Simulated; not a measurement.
Starting structure for the (113) surface of germanium, 1 pair of surface atoms bonded, C on one of 4 atoms under the surface, H on every dangling bond (bottom of the slab: built like the top, H on every dangling bond, free).

```
CELL_PARAMETERS angstrom
      8.14587     0.00000     0.00000
      2.03647     6.75420     0.00000
      0.00000     0.00000    30.00000
ATOMIC_POSITIONS crystal
  Ge 0.09679 0.00000 0.31909
  Ge 0.40321 0.00000 0.31909
  Ge 0.40909 0.36364 0.33357
  Ge 0.90909 0.36364 0.33357
  Ge 0.13636 0.45455 0.37698
  Ge 0.63636 0.45455 0.37698
  Ge 0.54545 0.81818 0.39146
  Ge 0.04545 0.81818 0.39146
  Ge 0.27273 0.90909 0.43487
  Ge 0.77273 0.90909 0.43487
  Ge 0.68182 0.27273 0.44935
  Ge 0.18182 0.27273 0.44935
  Ge 0.40909 0.36364 0.49276
  Ge 0.90909 0.36364 0.49276
  Ge 0.81818 0.72727 0.50724
  Ge 0.31818 0.72727 0.50724
  Ge 0.54545 0.81818 0.55065
  Ge 0.04545 0.81818 0.55065
  Ge 0.95455 0.18182 0.56513
  Ge 0.45455 0.18182 0.56513
  C  0.68182 0.27273 0.60854
  Ge 0.18182 0.27273 0.60854
  Ge 0.09091 0.63636 0.62302
  Ge 0.59091 0.63636 0.62302
  Ge 0.81818 0.72727 0.66643
  Ge 0.31818 0.72727 0.66643
  Ge 0.13048 0.09091 0.68091
  Ge 0.82407 0.09091 0.68091
  H  0.05757 0.93942 0.27077
  H  0.47272 0.93942 0.27077
  H  0.38048 0.47809 0.28802
  H  0.88048 0.47809 0.28802
  H  0.84679 0.61282 0.71198
  H  0.34679 0.61282 0.71198
  H  0.16971 0.15149 0.72923
  H  0.75455 0.15149 0.72923
```

All values below come from PBE (plane waves to 420 eV, PAW).

Model: 36-atom slab, 13.8 Å thick at the start with caps and adatoms (thin: gaps and levels are the slab's own), 4x4x1 mesh, Fermi-Dirac 0.025 eV, dipole correction, 4 atoms held, the rest relaxed; no symmetry held; no spin, no spin-orbit, no U. Held atoms (counted from 1): 13, 14, 15, 16.

Task: Which atoms move most when this structure relaxes, how far, and what energy is gained?

Result: the energy falls by 2.65 eV; 1 C–Ge bonds formed; like top atoms buckled by 0.5 Å. In PBE it lies 0.76 eV a 1x1 cell over the lowest computed structure of the same composition (1 pair of surface atoms bonded, C on one of 4 surface atoms, H on every dangling bond). Moves over a fifth of the largest (Å, atoms counted from 1):

```tsv
atom	Δx	Δy	Δz
H36	-0.31	0.30	-0.90
Ge28	-0.21	0.00	-0.73
H35	-0.22	-0.09	-0.42
Ge27	-0.09	-0.22	-0.40
Ge24	-0.02	-0.40	-0.15
H33	0.00	0.40	-0.13
H29	-0.15	-0.12	0.30
Ge20	0.30	-0.02	0.10
Ge25	-0.06	0.00	-0.28
Ge26	-0.10	-0.17	-0.20
H30	0.05	-0.12	0.23
Ge23	-0.08	-0.20	-0.12
Ge19	-0.22	0.03	-0.04
C21	0.11	-0.06	-0.19
H34	-0.14	-0.06	-0.15
Ge22	-0.03	-0.14	-0.15
```

Path of the relaxation:

| step | E − E_final (eV) | largest force component (eV/Å) |
|---|---|---|
| 1 | 2.648 | 1.614 |
| 2 | 1.142 | 0.912 |
| 3 | 0.536 | 0.655 |
| 4 | 0.281 | 0.476 |
| 5 | 0.104 | 0.229 |
| 6 | 0.013 | 0.064 |
| 7 | 0.001 | 0.037 |
| 9 | 0.000 | 0.017 |
